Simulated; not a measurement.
**BaF2, alloy series**

Base system: BaF2 in the fluorite structure (space group Fm-3m, No. 225).

```
BaF2
1.0
    0.00000     3.06872     3.06872
    3.06872     0.00000     3.06872
    3.06872     3.06872     0.00000
Ba F
1 2
Direct
  0.00000   0.00000   0.00000
  0.25000   0.25000   0.25000
  0.75000   0.75000   0.75000
```

The other end (x = 1) is CaF₂ in the fluorite structure (space group Fm-3m, No. 225): 13.27 Å³/atom, gap 7.25 eV (both with PBEsol).

Ca replaces a fraction x of Ba; each row is one arrangement (x, atoms in the cell, starting space group or random), fully relaxed.

Levels (PAW): PBEsol (420 eV, no spin-orbit coupling); r2SCAN (500 eV, no spin-orbit coupling); HSE06 (420 eV, no spin-orbit coupling).

Band gaps by level, all at the geometries relaxed with PBEsol:

```
case                           PBEsol   r2SCAN    HSE06
----------------------------  -------  -------  -------
base                          6.83 eV  7.53 eV  8.89 eV
x(Ca) = 0.5, 6 atoms, P4/mmm  6.23 eV  6.87 eV  8.29 eV
x(Ca) = 0.5, 6 atoms, R-3m    6.53 eV  7.30 eV  8.67 eV
```

Single points use the geometry relaxed with PBEsol. HSE06 gaps are upper bounds (no full band path). These are small ordered cells, not random alloys; other orderings at the same x differ. Stability against distortions was not tested.
